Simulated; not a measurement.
Base system: SnS in the rock salt structure (space group Fm-3m, No. 225; a = 5.849 Å; a model cell).

Level of theory: PBE (plane waves to 420 eV, PAW, spin-orbit coupling left out).

Before the change:

- Pressure = 0.0 GPa

Now apply this change: the cell is scaled by 1.0463 in all directions, atoms relaxed at fixed cell.

What happens to the energy relative to the base?

The energy rises by 70 meV/atom.

What happens to the pressure?

The pressure goes from zero to -5.5 GPa.

What does the calculation give for the valley order after the change?

The valley order (the lowest conduction-band minima on the path, energy above the VBM, named in the base's zone) comes out as L along ⟨111⟩ 0.04 eV; a point along ⟨110⟩, about 0.7 Å⁻¹ from Γ 0.79 eV; a point along ⟨100⟩, about 0.4 Å⁻¹ from Γ 1.50 eV.

The cells carry an imposed strain or load. Whether these cells are dynamically stable was not tested. The base started in P3_121 and relaxed to Fm-3m at this level. The final runs are not spin-polarised. Gaps under 0.05 eV, about the width of the smearing, are given as zero.

The program is a code for electronic structure.
